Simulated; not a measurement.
A 144-atom cell of Ti on the Si site in TiSi2 (Cmcm), charge 0, off equilibrium (a step of a relaxation). Computed with PBE, PAW (plane waves to 420 eV). 3×3×4 shifted k-points, no spin polarisation. The relaxation began from host sites. No random moves were made, so the site's symmetry is held.

```
144
Lattice="14.186 0.000 0.000 0.000 13.563 0.000 0.000 0.000 10.740" Properties=species:S:1:pos:R:3 pbc="T T T"
Ti     0.000     1.371     2.773
Ti     0.000    12.163     0.895
Ti     1.874     5.415     0.895
Ti     1.766     8.167     2.684
Ti     0.000     3.378     0.895
Si     0.000     5.899     2.661
Si     0.000     7.545     0.895
Si     0.000    10.176     2.683
Si     1.728     0.883     0.895
Si     1.800     3.402     2.710
Si     1.774    10.166     0.895
Si     1.777    12.800     2.666
Ti     0.000     1.412     6.265
Ti     0.000    12.199     4.463
Ti     1.798     5.401     4.497
Ti     1.761     8.180     6.265
Si     0.000     3.421     4.486
Si     0.000     5.962     6.265
Si     0.000     7.541     4.458
Si     0.000    10.189     6.265
Si     1.800     0.814     4.491
Si     1.783     3.404     6.265
Si     1.768    10.170     4.472
Si     1.780    12.761     6.265
Ti     0.000     1.371     9.756
Ti     0.000    12.199     8.067
Ti     1.798     5.401     8.033
Ti     1.766     8.167     9.846
Si     0.000     3.421     8.044
Si     0.000     5.899     9.868
Si     0.000     7.541     8.072
Si     0.000    10.176     9.847
Si     1.800     0.814     8.039
Si     1.800     3.402     9.820
Si     1.768    10.170     8.058
Si     1.777    12.800     9.864
Ti     3.576     1.385     2.692
Ti     3.550    12.164     0.895
Ti     5.331     5.370     0.895
Ti     5.324     8.184     2.685
Si     3.558     3.362     0.895
Si     3.578     5.978     2.704
Si     3.550     7.566     0.895
Si     3.545    10.173     2.683
Si     5.331     0.791     0.895
Si     5.328     3.387     2.687
Si     5.319    10.169     0.895
Si     5.325    12.752     2.687
Ti     3.564     1.397     6.265
Ti     3.546    12.164     4.470
Ti     5.331     5.380     4.481
Ti     5.329     8.187     6.265
Si     3.558     3.389     4.479
Si     3.563     5.986     6.265
Si     3.553     7.592     4.479
Si     3.542    10.178     6.265
Si     5.327     0.793     4.477
Si     5.329     3.392     6.265
Si     5.317    10.170     4.474
Si     5.317    12.751     6.265
Ti     3.576     1.385     9.838
Ti     3.546    12.164     8.060
Ti     5.331     5.380     8.049
Ti     5.324     8.184     9.845
Si     3.558     3.389     8.050
Si     3.578     5.978     9.826
Si     3.553     7.592     8.051
Si     3.545    10.173     9.847
Si     5.327     0.793     8.053
Si     5.328     3.387     9.843
Si     5.317    10.170     8.056
Si     5.325    12.752     9.843
Ti     7.093     1.385     2.687
Ti     7.093    12.159     0.895
Ti     8.855     5.370     0.895
Ti     8.861     8.184     2.685
Si     7.093     3.369     0.895
Si     7.093     5.978     2.685
Si     7.093     7.580     0.895
Si     7.093    10.177     2.684
Si     8.855     0.791     0.895
Si     8.858     3.387     2.687
Si     8.867    10.169     0.895
Si     8.861    12.752     2.687
Ti     7.093     1.392     6.265
Ti     7.093    12.160     4.479
Ti     8.854     5.380     4.481
Ti     8.857     8.187     6.265
Si     7.093     3.375     4.475
Si     7.093     5.985     6.265
Si     7.093     7.587     4.473
Si     7.093    10.179     6.265
Si     8.859     0.793     4.477
Si     8.857     3.392     6.265
Si     8.868    10.170     4.474
Si     8.868    12.751     6.265
Ti     7.093     1.385     9.842
Ti     7.093    12.160     8.051
Ti     8.854     5.380     8.049
Ti     8.861     8.184     9.845
Si     7.093     3.375     8.055
Si     7.093     5.978     9.844
Si     7.093     7.587     8.057
Si     7.093    10.177     9.845
Si     8.859     0.793     8.053
Si     8.858     3.387     9.843
Si     8.868    10.170     8.056
Si     8.861    12.752     9.843
Ti    10.609     1.385     2.692
Ti    10.636    12.164     0.895
Ti    12.311     5.415     0.895
Ti    12.419     8.167     2.684
Si    10.628     3.362     0.895
Si    10.608     5.978     2.704
Si    10.636     7.566     0.895
Si    10.641    10.173     2.683
Si    12.458     0.883     0.895
Si    12.386     3.402     2.710
Si    12.412    10.166     0.895
Si    12.409    12.800     2.666
Ti    10.621     1.397     6.265
Ti    10.640    12.164     4.470
Ti    12.387     5.401     4.497
Ti    12.425     8.180     6.265
Si    10.628     3.389     4.479
Si    10.623     5.986     6.265
Si    10.632     7.592     4.479
Si    10.643    10.178     6.265
Si    12.386     0.814     4.491
Si    12.403     3.404     6.265
Si    12.417    10.170     4.472
Si    12.406    12.761     6.265
Ti    10.609     1.385     9.838
Ti    10.640    12.164     8.060
Ti    12.387     5.401     8.033
Ti    12.419     8.167     9.846
Si    10.628     3.389     8.050
Si    10.608     5.978     9.826
Si    10.632     7.592     8.051
Si    10.641    10.173     9.847
Si    12.386     0.814     8.039
Si    12.386     3.402     9.820
Si    12.417    10.170     8.058
Si    12.409    12.800     9.864
```

**Question.** Which atoms (counted from 1) feel the largest forces, and how much energy is released by the end of this relaxation?

**Answer.** 
```json
[
 {"atom": "Ti3", "Fx": "-0.24", "Fy": "-0.16", "Fz": "0.00", "size (eV/Å)": "0.29"},
 {"atom": "Ti111", "Fx": "0.24", "Fy": "-0.16", "Fz": "0.00", "size (eV/Å)": "0.29"},
 {"atom": "Ti25", "Fx": "0.00", "Fy": "0.14", "Fz": "0.24", "size (eV/Å)": "0.28"},
 {"atom": "Ti1", "Fx": "0.00", "Fy": "0.14", "Fz": "-0.24", "size (eV/Å)": "0.28"},
 {"atom": "Si30", "Fx": "0.00", "Fy": "-0.26", "Fz": "0.08", "size (eV/Å)": "0.27"},
 {"atom": "Si6", "Fx": "0.00", "Fy": "-0.26", "Fz": "-0.08", "size (eV/Å)": "0.27"},
 {"atom": "Si117", "Fx": "0.06", "Fy": "0.26", "Fz": "0.00", "size (eV/Å)": "0.26"},
 {"atom": "Si9", "Fx": "-0.06", "Fy": "0.26", "Fz": "0.00", "size (eV/Å)": "0.26"}
]
```
Relaxation lowers the energy by 0.052 eV.
